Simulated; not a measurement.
Consider GaAs in the zinc blende structure (space group F-43m, No. 216; a = 5.667 Å).

The other end (x = 1) is GaP in the zinc blende structure (space group F-43m, No. 216): 20.25 Å³/atom, gap 1.85 eV.

Method: r2SCAN, no SOC.

Before the change:

```
Item                     Value
-------------  ---------------
Band gap               0.96 eV
Electron mass  0.051 mₑ (at Γ)
```

Modification: a fraction x = 0.25 of the As sites is given to P, ordered in a cell of 8 atoms (starting symmetry I-42m) and fully relaxed.

Tabulated Pauling electronegativity and covalent radius: As 2.18, 1.19 Å; P 2.19, 1.07 Å.

Starting cell:

```
CELL_PARAMETERS angstrom
      0.00000    -5.61441     0.00000
      0.00000     0.00000    -5.61441
      5.61441     2.80720     2.80720
ATOMIC_POSITIONS crystal
  As 0.62500 0.62500 0.75000
  As 0.12500 0.12500 0.75000
  P  0.37500 0.87500 0.25000
  As 0.87500 0.37500 0.25000
  Ga 0.00000 0.00000 0.00000
  Ga 0.50000 0.50000 0.00000
  Ga 0.75000 0.25000 0.50000
  Ga 0.25000 0.75000 0.50000
```

Question: What happens to the band gap, mean first-shell distances and electron mass?

Answer: The band gap goes up by 0.33 eV, from 0.96 eV to 1.29 eV; the mean first-shell distances is As–Ga 2.448 Å (end compound 2.454 Å), P–Ga 2.376 Å (end compound 2.361 Å); the electron mass changes from 0.051 mₑ (at Γ) to 0.070 mₑ (at Γ).

Each cell is one ordered arrangement of few atoms, which overstates ordering effects compared with a random alloy. Effective masses come from finite differences of ±0.01 Å⁻¹. Whether these cells are dynamically stable was not tested.
